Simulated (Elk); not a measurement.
**Convergence study of the basis cutoff for Ir (Fm-3m, 1 atom in the cell)**

```yaml
crystal:
  lattice:
    - [0.00000, 1.91040, 1.91040]
    - [1.91040, 0.00000, 1.91040]
    - [1.91040, 1.91040, 0.00000]
  atoms:
    - { symbol: Ir, position: [0.00000, 0.00000, 0.00000] }
```

Method of the run: PBE, all-electron FP-LAPW, Elk's shipped species files, APW+lo basis with extra local orbitals in Elk.

Base settings: xctype = 20; rgkmax = 8; swidth = 0.00367493 Ha; ngridk = 9 9 9; gmaxvr = 16 1/bohr; nxlo = 2; lorbcnd = true; rmtscf = 0.86; lmaxi = 2; maxscl = 100.

The second cell is the first with its lattice scaled by 0.98.

The mesh stays at the base's, so the ladder's end is converged at best in this setting alone.

Only quantities that move along the ladder and can be compared are tabulated.

The starting cell has typed, rounded lattice constants, without a prior relaxation at this level. Its lattice was rescaled by up to half a per cent. Spin polarisation is off. Values depend on the basis (sphere radii, cutoffs, local orbitals), which need not be converged.

```csv
rgkmax,free energy less the last step's (meV/atom),energy of the compressed cell less the first (meV/atom)
4.73,6332.30,-249.37
5.06,4642.06,7.80
5.37,3407.19,31.92
5.66,2492.44,8.33
5.93,1830.18,-6.25
6.2,1293.52,64.92
6.69,677.22,118.76
7.16,336.28,130.92
7.59,168.34,134.03
8,84.33,139.70
8.39,46.01,140.62
8.76,25.18,140.74
9.3,10.71,141.84
9.8,4.94,142.83
10.58,0.00,143.76
```

Coarsest rgkmax that holds the free energy within 2 meV/atom: not settled: the last two steps still differ by 4.9 meV/atom, over half the tolerance, so the ladder does not show it.

Coarsest rgkmax that holds the energy of the compressed cell less the first within 1 meV/atom: not settled: the last two steps still differ by 0.93 meV/atom, over half the tolerance, so the ladder does not show it.

Two neighbours can agree and both be off: 8.39 and 8.76 differ by 0.12 meV/atom in the energy of the compressed cell less the first, yet lie about 3.0 meV/atom from the last step.
